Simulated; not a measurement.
Start of a relaxation of (GaN)6/(InN)6 wurtzite (0001) superlattice on InN -3.0%:

```xyz
24
Lattice="3.4733 0.0000 0.0000 -1.7367 3.0080 0.0000 0.0000 0.0000 32.5769" Properties=species:S:1:pos:R:3 pbc="T T T"
Ga     0.0000     2.0053     0.0000
N      0.0000     2.0053     1.8612
Ga     1.7367     1.0027     2.4750
N      1.7367     1.0027     4.3362
Ga     0.0000     2.0053     4.9500
N      0.0000     2.0053     6.8112
Ga     1.7367     1.0027     7.4250
N      1.7367     1.0027     9.2863
Ga     0.0000     2.0053     9.9001
N      0.0000     2.0053    11.7613
Ga     1.7367     1.0027    12.3751
N      1.7367     1.0027    14.2363
In     0.0000     2.0053    14.9690
N      0.0000     2.0053    17.1908
In     1.7367     1.0027    17.9235
N      1.7367     1.0027    20.1452
In     0.0000     2.0053    20.8779
N      0.0000     2.0053    23.0997
In     1.7367     1.0027    23.8324
N      1.7367     1.0027    26.0541
In     0.0000     2.0053    26.7869
N      0.0000     2.0053    29.0086
In     1.7367     1.0027    29.7413
N      1.7367     1.0027    31.9631
```

The numbers are results of PBE (plane waves to 420 eV, PAW), not measurements. Spin–orbit coupling is left out. Its k-point mesh 12×12×1, Fermi–Dirac width 0.01 eV.

Held fixed: cell quantities a, b, angles; free forces relaxed under 0.02 eV/Å.

### Question
What does it relax into, and how much energy is released?

### Answer
The energy falls by 0.556 eV, and the end has space group P3m1, which the start had and the run cannot lower.

```xyz
24
Lattice="3.4733 0.0000 0.0000 -1.7367 3.0080 0.0000 0.0000 0.0000 32.9275" Properties=species:S:1:pos:R:3 pbc="T T T"
Ga     0.0000     2.0053    -0.1334
N      0.0000     2.0053     1.8369
Ga     1.7367     1.0027     2.3968
N      1.7367     1.0027     4.3689
Ga     0.0000     2.0053     4.9321
N      0.0000     2.0053     6.9038
Ga     1.7367     1.0027     7.4673
N      1.7367     1.0027     9.4391
Ga     0.0000     2.0053    10.0029
N      0.0000     2.0053    11.9746
Ga     1.7367     1.0027    12.5351
N      1.7367     1.0027    14.4916
In     0.0000     2.0053    15.2493
N      0.0000     2.0053    17.4309
In     1.7367     1.0027    18.2048
N      1.7367     1.0027    20.3855
In     0.0000     2.0053    21.1596
N      0.0000     2.0053    23.3397
In     1.7367     1.0027    24.1137
N      1.7367     1.0027    26.2940
In     0.0000     2.0053    27.0672
N      0.0000     2.0053    29.2479
In     1.7367     1.0027    30.0228
N      1.7367     1.0027    32.2297
```
